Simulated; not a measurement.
## Migration barriers: interstitial K in beta Si3N4, charge state +1

Defect: interstitial K in beta Si3N4, charge state +1. These are PBE, PAW (plane waves to 420 eV) values and carry that method's errors.

Cell of 84 host sites held at the relaxed PBE lattice; the Γ point alone; Fermi-Dirac width 0.01 eV, spin-restricted; finite-size errors left in. Energies are static. The charge state is imposed; whether it is stable for some Fermi level was not computed. Sites that were not tried may lie lower.

Barriers: single points on a 2×2×2 k-point mesh shifted by half a step along c at the bands' geometries.

```json
[
 {"Route": "K moves alone to another site", "Start site over the lowest site run (eV)": "0.00", "Hop (Å)": "1.46", "Forward barrier (eV)": "0.10", "Backward barrier (eV)": "0.10", "Neighbours at the start": "N at 2.50, N at 2.52, N at 2.53, 6 N at 2.79; 2 Si at 2.78, Si at 2.80, 2 Si at 3.10, 2 Si at 3.11, 2 Si at 3.13 Å", "Neighbours at the saddle": "4 N at 2.57, 2 N at 2.58, 3 N at 3.22, 3 N at 3.23; 4 Si at 2.87, 2 Si at 2.89 Å", "Saddle order": "first order", "Forward, on the band's own sampling (eV)": "0.11"}
]
```

Paths come from nudged elastic bands with a climbing image.   A further band (K moves alone to another site, 2.92 Å) gave 0.11 eV forward on its own sampling, 0.11 eV above the lowest site run, but a shoulder points to a second hump between its images, so it is not taken as a result.
